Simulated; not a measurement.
Response to strain in SrTiO3

Take SrTiO$_{3}$ in the cubic perovskite structure (space group Pm-3m, No. 221; a = 3.9364 Å) as the base. Axes: x, y, z lie along the cube axes.

Strains are applied to the cell and any free atomic positions relax.

Computed with plane-wave PAW DFT at the PBE level (unnamed code 420 eV), no SOC.

Notes on the quantities. energy relative to the base: free energy F; pressure: mean of the normal stresses, compression positive.

```tsv
case	energy relative to the base	band gap	volume per atom	pressure
base	0 meV/atom	1.84 eV	12.20 Å³	0.01 GPa
uniaxial strain ε_zz = +0.60 %	+0.4 meV/atom	1.82 eV	12.27 Å³	-0.99 GPa
uniaxial strain ε_zz = +1.20 %	+1.6 meV/atom	1.80 eV	12.35 Å³	-1.94 GPa
uniaxial strain ε_zz = +1.80 %	+3.6 meV/atom	1.77 eV	12.42 Å³	-2.84 GPa
uniaxial strain ε_zz = +2.40 %	+6.3 meV/atom	1.75 eV	12.49 Å³	-3.69 GPa
uniaxial strain ε_zz = +3.00 %	+9.6 meV/atom	1.73 eV	12.57 Å³	-4.50 GPa
```

No phonon test of stability was made. All final runs are without spin polarisation. Many cubic perovskites are stable only at high temperature; tilts and polar distortions were not tested.
